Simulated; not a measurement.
## Response to strain in CaF2

Consider CaF₂ (space group Pnma, No. 62; a = 5.904 Å, b = 3.564 Å, c = 6.952 Å; a cell from a computed database, its experimental status unchecked). Axes: x, y, z lie along a, b, c of the conventional cell.

Strains are applied to the cell and any free atomic positions relax.

Calculations: PBEsol (plane waves to 420 eV, PAW, no SOC).

Notes on the quantities. energy relative to the base: free energy F.

```tsv
variant	band gap	largest internal atomic displacement	electron mass	energy relative to the base	volume per atom
base	7.71 eV	–	–	0 meV/atom	12.19 Å³
isotropic strain −1.26 %	7.98 eV	0.033 Å	–	+4.6 meV/atom	11.74 Å³
uniaxial strain ε_xx = +2.78 %	7.46 eV	0.015 Å	0.56 mₑ along z, 0.52 mₑ across (at Γ)	…	12.53 Å³
uniaxial strain ε_zz = −2.23 %	…	0.025 Å	0.59 mₑ along z, 0.53 mₑ across (at Γ)	+2.9 meV/atom	11.92 Å³
tensor shear ε_yz = −0.76 %	7.70 eV	0.025 Å	0.56 mₑ along z, 0.52 mₑ across (at Γ)	+0.1 meV/atom	12.19 Å³
```

Question: Complete the table.

Answer: 
- uniaxial strain ε_xx = +2.78 %, energy relative to the base: +4.1 meV/atom
- uniaxial strain ε_zz = −2.23 %, band gap: 7.83 eV

Masses are band curvatures over ±0.01 Å⁻¹ around the edge. No phonon test of stability was made.

The program is a code for electronic structure.
